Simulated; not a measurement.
Band offsets of GaAs less GaP at a (11-20) junction, both in the wurtzite type (GaP and GaAs held in this type, which need not be the stable form) on the lattice of GaAs, plain interfaces, from a 4/4 superlattice relaxed at PBE. Every level ran on that geometry; hybrids on coarser meshes.

Methods: PBE (plane waves to 420 eV, PAW); r2SCAN (plane waves to 500 eV, PAW); HSE06 (plane waves to 420 eV, PAW). Geometries and values that name no level are of the first. No spin–orbit coupling; PBE gaps are too small against experiment. Its k-point mesh 5×5×2, Fermi–Dirac width 0.01 eV. HSE06 ran on meshes of its own (3×3×5, 3×3×1); its edges and gaps are taken over the mesh and over extra points off it, mostly where PBE has its edges.

```
level   valence offset (eV)  conduction offset (eV)  alignment
------  -------------------  ----------------------  ---------
PBE                   +0.21                       –          –
r2SCAN                +0.21                   -0.29          –
HSE06                     …                       …          –
```

Problem. Complete the blanks.

Solution. 
- HSE06, valence offset (eV): +0.26
- HSE06, conduction offset (eV): -0.27

Against the last row, PBE's valence offset differs by -0.05 eV (PBE less that row).
